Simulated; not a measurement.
Input and output of a self-consistent single point for HfPd2 (P1, 3 atoms in the cell) (unnamed code).

Level of theory: PBEsol with spin-orbit coupling, PAW files made with PBE (plane waves; the unnamed code).

```xyz
3
Lattice="-1.6996 1.6996 4.3571 1.6996 -1.6996 4.3571 1.6996 1.6996 -4.3571" Properties=species:S:1:pos:R:3 pbc="T T T"
Hf     0.0237    -0.0037     0.0298
Pd    -0.0200     0.0198     2.9332
Pd    -0.0037    -0.0161     5.7511
```

Reference input (self-consistent single point, DFT, PBEsol, plane waves, PAW files made with PBE): basis.ecutwfc = 420 eV; kpoints.mp_grid.grid = 6 6 8; hamiltonian.xc = pbesol; hamiltonian.pseudopotentials = {kind: paw} (an earlier, softer set of the program's PAW files); scf.occupations.method = fermi_dirac; scf.occupations.width = 0.1 eV. This run's input differs from it in these lines:

Unnamed-code input:
```diff
@@ -16,3 +16,6 @@
   xc: pbesol
-  pseudopotentials: { paw: { folder: ./paw }, kind: paw }
+  pseudopotentials: { paw: { folder: ./paw }, kind: paw_fr }
+magnetization:
+  noncollinear: true
+  spin_orbit: true
 scf:
```

The program printed (abridged):

```
SCF iter   1: F=—  HF=-29464.133211 eV  |F-HF|=—  |Δ(HF+E_count)|=         —  Δρ=5.31e-1  dr2=2.78e2  dr2_m=0.00e0 (ungated)  ethr=3.10e-3  |M|=0.00e0 ∫|m|=0.00e0 μB  |m|>n=0.0e0 m-floor=0.0e0 τ_xc=0.0e0  β_m=0.30  ⟨swp⟩=7.2  Hψ=50796  notcnv=0  defer=49
all-band conjugate gradients solve this SCF's bands
preconditioner: auto → Kerker (q_TF=auto, 2.825 Å⁻¹)
spin=Noncollinear: Kerker preconditioning applied to the charge; magnetization (m_x, m_y, m_z) channels mix plain (no charge-response kernel on spin).
   [... lines left out ...]
SCF iter  10: F=—  HF=-29436.931206 eV  |F-HF|=—  |Δ(HF+E_count)|=   6.11e-7  Δρ=3.92e-5  dr2=7.96e-7  dr2_m=0.00e0 (ungated)  ethr=1.26e-8  |M|=0.00e0 ∫|m|=0.00e0 μB  |m|>n=0.0e0 m-floor=0.0e0 τ_xc=0.0e0  β_m=0.95  ⟨swp⟩=2.0  Hψ=19498  notcnv=0  defer=422
SCF iter  11: F=-29436.931206 eV  HF=-29436.931206 eV  |F-HF|=3.23e-8  |Δ(HF+E_count)|=   3.77e-8  Δρ=8.57e-6  dr2=4.44e-8  dr2_m=0.00e0 (ungated)  ethr=1.61e-10  |M|=0.00e0 ∫|m|=0.00e0 μB  |m|>n=0.0e0 m-floor=0.0e0 τ_xc=0.0e0  ⟨swp⟩=10.9  Hψ=52612  notcnv=0
SCF 1 converged in 11 iterations: F = -29436.931206 eV  dr2 = 4.44e-8
Magnetization: |M| = 0.0000 μB,  M = (+0.0000, +0.0000, +0.0000) μB
Absolute magnetization: 0.0000 μB (∫|m|)
  site 0: m = (+0.0000, +0.0000, +0.0000) μB, |m| = 0.0000 μB  (R = 1.13 Å)
  site 1: m = (+0.0000, +0.0000, +0.0000) μB, |m| = 0.0000 μB  (R = 1.14 Å)
  site 2: m = (+0.0000, +0.0000, +0.0000) μB, |m| = 0.0000 μB  (R = 1.13 Å)
Free energy (F): -29436.931206 eV
Internal energy: -29436.872996 eV  (E = F + TS)
E sigma→0 (E₀):  -29436.902101 eV
Entropy (-TS):   -0.058210 eV (-19.403 meV/atom)
Fermi energy:    19.637381 eV
--- Forces (eV/Å), atoms counted from 1 ---
  atom   1  Hf    -0.21674503     0.02392220    -0.31559354
  atom   2  Pd     0.15594968    -0.13377540     0.19335774
  atom   3  Pd     0.06078875     0.10985429     0.12223410
--- Stress (GPa, compression-positive) ---
       -2.600417      -0.048727       0.038663
       -0.048727      -2.627856      -0.035071
        0.038663      -0.035071      -3.753017
  P = ⅓ Tr σ = -2.9938 GPa (-29.938 kbar)
  The stress holds the Pulay correction. Without it, at fixed plane waves, as pw.x and ABINIT print it: P = -3.0985 GPa
```

The run converged in 11 iterations. Against the reference run the pressure goes from -2.73 to -2.99 GPa and the largest force moves little (0.383 to 0.384 eV/Å).

The starting cell comes from a database of computed structures (which also holds hypothetical and non-ambient phases and stackings), without a prior relaxation at this level. Its atoms were displaced at random from the sites of space group no. 139. The unnamed code's pressure includes its estimate of the finite-basis (Pulay) stress.

Cost on one core of a shared machine: roughly 4 min.
